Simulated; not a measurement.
## K2Te, response to strain

Start from K2Te in the anti-fluorite structure (space group Fm-3m, No. 225; a = 8.091 Å). Axes: x, y, z lie along the cube axes.

Strains are applied to the cell and any free atomic positions relax; under biaxial strain the out-of-plane vector relaxes too.

Level of theory: PBEsol, PAW, 420 eV (scalar-relativistic without spin-orbit coupling).

Notes on the quantities. energy relative to the base: free energy F.

```csv
variant,energy relative to the base,band gap,shortest interatomic distance
base,0 meV/atom,2.16 eV,3.503 Å
"biaxial strain −2.50 %, plane normal [111], relaxed out of plane",+4.5 meV/atom,2.18 eV,___
"biaxial strain −1.25 %, plane normal [111], relaxed out of plane",+1.1 meV/atom,2.17 eV,3.477 Å
"biaxial strain −0.83 %, plane normal [111], relaxed out of plane",+0.5 meV/atom,2.17 eV,3.485 Å
"biaxial strain −0.42 %, plane normal [111], relaxed out of plane",+0.1 meV/atom,2.17 eV,___
"biaxial strain +0.42 %, plane normal [111], relaxed out of plane",+0.1 meV/atom,2.15 eV,3.500 Å
"biaxial strain +0.83 %, plane normal [111], relaxed out of plane",+0.4 meV/atom,___,___
"biaxial strain +1.25 %, plane normal [111], relaxed out of plane",+1.0 meV/atom,2.11 eV,3.489 Å
"biaxial strain +1.67 %, plane normal [111], relaxed out of plane",+1.8 meV/atom,2.10 eV,3.485 Å
"biaxial strain +2.08 %, plane normal [111], relaxed out of plane",+2.8 meV/atom,2.08 eV,3.481 Å
```

Question: Some entries are withheld; estimate them.

Answer: 
- biaxial strain −2.50 %, plane normal [111], relaxed out of plane, shortest interatomic distance: 3.450 Å
- biaxial strain −0.42 %, plane normal [111], relaxed out of plane, shortest interatomic distance: 3.494 Å
- biaxial strain +0.83 %, plane normal [111], relaxed out of plane, band gap: 2.13 eV
- biaxial strain +0.83 %, plane normal [111], relaxed out of plane, shortest interatomic distance: 3.495 Å

Spin-orbit coupling, missing from the scalar runs, can matter with Te. Whether these cells are dynamically stable was not tested.
